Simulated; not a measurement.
A periodic model of liquid or glassy (it is in mid-quench) Ge19Se38Ag: The frame is taken from the quench, at a set temperature of 942 K (mean kinetic temperature of the ramp that ends there 985 K), run with the CHGNet potential and a short-range wall. The volume is set by the preparation, not predicted. It is a model cell: composition and starting density were chosen by hand, and all elements were melted together. Levels lie close to the Fermi energy in this frame, and no moments were tried. The stretch lasted under a few ps.

```
AgGe19Se38
1.0
   12.00603     0.00000     0.00000
    0.00000    12.00603     0.00000
    0.00000     0.00000    12.00603
Ge Se Ag
19 38 1
Direct
  0.39147   0.23366   0.38736
  0.86777   0.14713   0.19581
  0.62542   0.36492   0.98983
  0.68044   0.56180   0.72629
  0.26772   0.88658   0.01304
  0.92320   0.63618   0.60742
  0.42931   0.69127   0.17952
  0.89843   0.69036   0.20102
  0.44301   0.06562   0.62591
  0.19023   0.16138   0.69782
  0.93774   0.24580   0.64296
  0.79530   0.38955   0.21340
  0.28769   0.66351   0.54915
  0.45238   0.69841   0.73829
  0.39666   0.36332   0.21699
  0.52299   0.84695   0.37762
  0.10746   0.54747   0.08514
  0.83903   0.29938   0.88832
  0.90216   0.01835   0.48243
  0.32530   0.56949   0.05800
  0.58125   0.66144   0.55576
  0.65992   0.02071   0.66545
  0.06924   0.76359   0.35379
  0.27055   0.03936   0.87223
  0.73239   0.32957   0.73229
  0.37388   0.57571   0.32916
  0.02988   0.38210   0.85318
  0.34977   0.85168   0.25477
  0.77261   0.55773   0.50640
  0.71217   0.88603   0.52206
  0.61002   0.27669   0.18593
  0.83697   0.19396   0.45089
  0.72403   0.57673   0.26073
  0.69310   0.84059   0.24301
  0.11776   0.57423   0.30222
  0.00431   0.47755   0.57549
  0.36560   0.85185   0.54820
  0.61157   0.75052   0.09626
  0.24518   0.65725   0.75366
  0.79575   0.45546   0.00907
  0.44434   0.80621   0.91605
  0.54225   0.54497   0.87239
  0.47228   0.21369   0.96470
  0.83539   0.71063   0.78117
  0.51781   0.38943   0.44626
  0.99068   0.70202   0.01819
  0.35962   0.15445   0.21182
  0.05569   0.18369   0.22824
  0.09456   0.34154   0.02518
  0.25009   0.34121   0.68028
  0.82813   0.12405   0.00075
  0.19150   0.22651   0.45240
  0.96961   0.03567   0.67524
  0.51670   0.06642   0.41946
  0.14094   0.87738   0.87914
  0.30217   0.31279   0.87940
  0.01678   0.98010   0.31075
  0.51307   0.33806   0.72240
```

Calculation: PBE-D3(BJ), scalar-relativistic without spin-orbit coupling, PAW (unnamed code default set, large-core Se) (plane waves to 420 eV). Sampling: one k-point at (1/4, 1/4, 1/4); Fermi-Dirac width 0.1 eV; no spin polarisation, though the count of electrons is odd. One k-point is coarse where levels lie close to the Fermi energy, as here: forces can move by some tenths of an eV/Å on a denser mesh.

Q: What static pressure (without the ions' kinetic part) does the frame have on this sampling and cutoff?

A: -0.38 GPa

Q: Which atoms bear the largest forces, and how large is the r.m.s. force component?

A: Ge6 (2.87 eV/Å along [-0.27, 0.91, 0.33]), Ge5 (2.83 eV/Å along [0.75, -0.10, 0.65]), Se55 (2.73 eV/Å along [-0.69, -0.01, -0.72]), Ge3 (2.58 eV/Å along [-0.93, -0.36, 0.12]), Se36 (2.38 eV/Å along [0.57, -0.81, -0.12]), Ge1 (2.37 eV/Å along [-0.19, -0.36, 0.91]), Se40 (2.22 eV/Å along [0.76, 0.60, 0.25]), Ge18 (1.98 eV/Å along [0.62, -0.44, 0.64]). The r.m.s. component is 0.79 eV/Å.
